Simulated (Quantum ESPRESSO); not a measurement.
**Worked example: self-consistent single point of MgZr₂ (R-3m, 3 atoms in the cell) in Quantum ESPRESSO**

Method: PBEsol, GBRV 1.5 ultrasoft (PBESOL) pseudopotentials (plane waves; Quantum ESPRESSO).

Input:

```fortran
&CONTROL
  calculation = 'scf'
  prefix = 'scf'
  outdir = './work'
  pseudo_dir = './'
  tprnfor = .true.
  tstress = .true.
/
&SYSTEM
  ibrav = 0
  nat = 3
  ntyp = 2
  ecutwfc = 40
  ecutrho = 320
  occupations = 'smearing'
  smearing = 'marzari-vanderbilt'
  degauss = 0.0036749
/
&ELECTRONS
  conv_thr = 1.0d-10
  mixing_beta = 0.4
/
ATOMIC_SPECIES
Mg    24.3050  mg_pbesol_v1.4.uspp.F.UPF
Zr    91.2240  zr_pbesol_v1.uspp.F.UPF
CELL_PARAMETERS {bohr}
   3.05753877     1.76527083    14.70870597
  -3.05753877     1.76527083    14.70870597
   0.00000000    -3.53054166    14.70870597
ATOMIC_POSITIONS {bohr}
Mg    0.00000000    0.00000000    0.00000000
Zr    0.00000000    0.00000000    9.68259405
Zr    0.00000000    0.00000000   34.44352385
K_POINTS {automatic}
8 8 8  0 0 0
```

Output (repeated stretches shortened):

```
     Message from routine setup:
     using ibrav=0 with symmetry is DISCOURAGED, use correct ibrav instead
     G-vector sticks info
     --------------------
     sticks:   dense  smooth     PW     G-vecs:    dense   smooth      PW
     Sum        2313    1155    393                46055    16313    3185

     bravais-lattice index     =            0
     lattice parameter (alat)  =      15.1265  a.u.
     unit-cell volume          =     476.3312 (a.u.)^3
     number of atoms/cell      =            3
     number of atomic types    =            2
     number of electrons       =        34.00
     number of Kohn-Sham states=           21
     kinetic-energy cutoff     =      40.0000  Ry
     charge density cutoff     =     320.0000  Ry
     scf convergence threshold =      1.0E-10
     mixing beta               =       0.4000
     number of iterations used =            8  plain     mixing
     Exchange-correlation= SLA  PW   PSX  PSC
                           (   1   4  10   8   0   0   0)

     crystal axes: (cart. coord. in units of alat)
               a(1) = (   0.202131   0.116701   0.972381 )
               a(2) = (  -0.202131   0.116701   0.972381 )
               a(3) = (   0.000000  -0.233401   0.972381 )

     reciprocal axes: (cart. coord. in units 2 pi/alat)
               b(1) = (  2.473639  1.428156  0.342801 )
               b(2) = ( -2.473639  1.428156  0.342801 )
               b(3) = (  0.000000 -2.856312  0.342801 )

     ./mg_pbesol_v1.4.uspp.F.UPF
     Pseudo is Ultrasoft, Zval = 10.0
     Using radial grid of  821 points,  7 beta functions with:
     Q(r) pseudized with  8 coefficients,  rinner =    1.200   1.200   1.200
                                                       1.200   1.200

     ./zr_pbesol_v1.uspp.F.UPF
     Pseudo is Ultrasoft + core correction, Zval = 12.0
     Using radial grid of  887 points,  6 beta functions with:
     Q(r) pseudized with  6 coefficients,  rinner =    1.200   1.200   1.200
                                                       1.200   1.200

     atomic species   valence    mass     pseudopotential
     Mg               10.00    24.30500     Mg( 1.00)
     Zr               12.00    91.22400     Zr( 1.00)

     12 Sym. Ops., with inversion, found

   Cartesian axes

     site n.     atom                  positions (alat units)
         1        Mg     tau(   1) = (   0.0000000   0.0000000   0.0000000  )
         2        Zr     tau(   2) = (   0.0000000   0.0000000   0.6401084  )
         3        Zr     tau(   3) = (   0.0000000   0.0000000   2.2770332  )

     number of k points=    65  Marzari-Vanderbilt smearing, width (Ry)=  0.0037
                       cart. coord. in units 2pi/alat
        k(    1) = (   0.0000000   0.0000000   0.0000000), wk =   0.0039062
        k(    2) = (   0.0000000  -0.3570390   0.0428502), wk =   0.0234375
        k(    3) = (   0.0000000  -0.7140780   0.0857003), wk =   0.0234375
   [... 62 lines left out ...]

     Dense  grid:    46055 G-vectors     FFT dimensions: (  90,  90,  90)

     Smooth grid:    16313 G-vectors     FFT dimensions: (  64,  64,  64)

     Initial potential from superposition of free atoms

     starting charge      33.6958, renormalised to      34.0000

     negative rho (up, down):  1.223E-01 0.000E+00

     Self-consistent Calculation

     iteration #  1     ecut=    40.00 Ry     beta= 0.40
     Davidson diagonalization with overlap
     ethr =  1.00E-02,  avg # of iterations =  2.6

     Threshold (ethr) on eigenvalues was too large:
     Diagonalizing with lowered threshold

     Davidson diagonalization with overlap
     ethr =  2.74E-04,  avg # of iterations =  2.5

     negative rho (up, down):  1.223E-01 0.000E+00

     total energy              =    -323.36319960 Ry
     estimated scf accuracy    <       0.10681887 Ry

     iteration #  2     ecut=    40.00 Ry     beta= 0.40
     Davidson diagonalization with overlap
     ethr =  3.14E-04,  avg # of iterations =  2.0

     negative rho (up, down):  1.229E-01 0.000E+00

     total energy              =    -323.36074076 Ry
     estimated scf accuracy    <       0.03191590 Ry

     iteration #  3     ecut=    40.00 Ry     beta= 0.40
     Davidson diagonalization with overlap
     ethr =  9.39E-05,  avg # of iterations =  2.3

     negative rho (up, down):  1.235E-01 0.000E+00

     total energy              =    -323.36337476 Ry
     estimated scf accuracy    <       0.03449703 Ry

   [... 5 blocks of this kind left out ...]

     iteration #  9     ecut=    40.00 Ry     beta= 0.40
     Davidson diagonalization with overlap
     ethr =  6.30E-10,  avg # of iterations =  2.0

     negative rho (up, down):  1.238E-01 0.000E+00

     total energy              =    -323.36762940 Ry
     estimated scf accuracy    <       0.00000002 Ry

     iteration # 10     ecut=    40.00 Ry     beta= 0.40
     Davidson diagonalization with overlap
     ethr =  5.22E-11,  avg # of iterations =  2.3

     negative rho (up, down):  1.238E-01 0.000E+00

     End of self-consistent calculation

          k = 0.0000 0.0000 0.0000 (  2063 PWs)   bands (ev):

   -64.3206 -37.9607 -37.8546 -31.2892 -31.2892 -31.2543 -16.3783 -15.7620
   -15.6181 -15.6181 -15.5190 -15.5190   4.8061   7.3432   7.5636   9.9730
    11.7146  11.7146  11.7696  11.9550  11.9550

          k = 0.0000-0.3570 0.0429 (  2034 PWs)   bands (ev):

   -64.3204 -37.9452 -37.8461 -31.2923 -31.2899 -31.2539 -16.3507 -15.8207
   -15.6670 -15.6478 -15.6136 -15.5359   5.1652   7.6518   7.9255   9.9551
    11.2548  11.5251  11.7596  12.0569  12.2353

   [... 63 blocks of this kind left out ...]

     the Fermi energy is    10.8291 ev

!    total energy              =    -323.36762940 Ry
     estimated scf accuracy    <          6.5E-11 Ry
     smearing contrib. (-TS)   =       0.00002192 Ry
     internal energy E=F+TS    =    -323.36765132 Ry

     The total energy is F=E-TS. E is the sum of the following terms:
     one-electron contribution =    -146.09468150 Ry
     hartree contribution      =      79.18436323 Ry
     xc contribution           =     -51.84489909 Ry
     ewald contribution        =    -204.61243396 Ry

     convergence has been achieved in  10 iterations

     negative rho (up, down):  1.238E-01 0.000E+00

     Forces acting on atoms (cartesian axes, Ry/au):

     atom    1 type  1   force =     0.00000000    0.00000000    0.00000000
     atom    2 type  2   force =     0.00000000    0.00000000   -0.00809031
     atom    3 type  2   force =     0.00000000   -0.00000000    0.00809031

     Total force =     0.011441     Total SCF correction =     0.000010

     negative rho (up, down):  1.238E-01 0.000E+00
          total   stress  (Ry/bohr**3)                   (kbar)     P=      -28.01
  -0.00020034   0.00000000  -0.00000000          -29.47        0.00       -0.00
   0.00000000  -0.00020034   0.00000000            0.00      -29.47        0.00
  -0.00000000   0.00000000  -0.00017053           -0.00        0.00      -25.09

   JOB DONE.
```

The run converged in 10 iterations.

The starting cell comes from a database of computed structures (which also holds hypothetical and non-ambient phases and stackings), without a prior relaxation at this level. Its lattice was rescaled by a random factor within 2.5 % of one.

Cost on one core of a shared machine: roughly 4 min.
